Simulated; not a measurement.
## ZrS2: uniaxial strain ε_xx = −3.39 %

The reference is ZrS2 in the CdI2 type structure (space group P-3m1, No. 164; a = 3.674 Å, c = 5.860 Å; layered, stacked along the Cartesian z axis). Axes: x lies along a and z along c of the hexagonal cell.

One thing is altered: uniaxial strain ε_xx = −3.39 %, all other strain components held at zero; the atoms relax in the strained cell.

Level of theory: r2SCAN+rVV10/PAW, without spin-orbit coupling. k-mesh 10×10×6 (Γ-centred); smearing 0.05 eV (Fermi–Dirac).

Space group: C2/m (No. 12) (base P-3m1 (No. 164))
Energy relative to the base (free energy F): +13 meV/atom
Pressure (mean of the normal stresses, compression positive): 2.23 GPa (base 0.01 GPa)
Band gap: 0.94 eV (base 1.17 eV)
Gap character: indirect, Γ → M₂
Smallest direct gap: 1.71 eV (base 1.81 eV)
Valence-band top at Γ (three highest levels, from the VBM): 0.00, -0.03, -0.22 eV
Largest internal atomic displacement: 0.032 Å
Stress (xx, yy, zz, yz, xz, xy; compression positive): (5.35, 1.01, 0.32, -0.11, 0.00, 0.00) GPa

Final structure:

```
ZrS2
1.0
    3.54974     0.00000     0.00000
   -1.77487     3.18204     0.00000
    0.00000     0.00000     5.86030
Zr S
1 2
Direct
  0.00000   0.00000   0.00000
  0.33080   0.66160   0.25083
  0.66920   0.33840   0.74917
```

Stability against distortions was not tested. Labels are those of the standard path for the cell's own space group.
